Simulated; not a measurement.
## 6H silicon carbide: the defect Se on the C site (Se_C)

Method: PBE, PAW (plane waves to 420 eV). Cell: 144 sites, 3×2×1 repeats of a cell of 24 atoms; final energies on a 2×2×1 shifted mesh. Site at the start: the C(k2) site. Finite-size correction: monopole term and site-potential alignment. Dielectric constants: PBE linear response of the host. Host gap at this level: 2.01 eV. These values are not converged in cell size to better than tenths of an eV. PBE underestimates the host's gap, which shifts levels and can delocalise carriers. Spin–orbit coupling is left out. Each state is the lowest found from its start.

Charges with a result: +2, +1, 0, −1. Others weren't obtained, and one of them could lie lower, also by skipping a charge.

```
charge         moment (μB)  largest move off a lattice site (Å)  image correction with alignment (eV)
------  ------------------  -----------------------------------  ------------------------------------
+2      not spin-polarised                                 0.39                                  0.87
+1*                    1.0                                 0.42                                     –
0*      not spin-polarised                                 0.46                                     –
−1*             fractional                                 0.47                                     –
```

* At this level the carrier isn't localised at the defect: at charge +1 electrons occupy the conduction band; at charge 0 electrons occupy the conduction band; at charge −1 electrons occupy the conduction band. Such a state is shallow or no state of the defect, and this cell gives it no level.

Not the lowest form: the same atoms on another site or from another start ended lower, by 0.12 eV at charge +2.

Flagged in the runs: a doubtful potential alignment, a host whose relaxation on this sampling wasn't shown to rest.
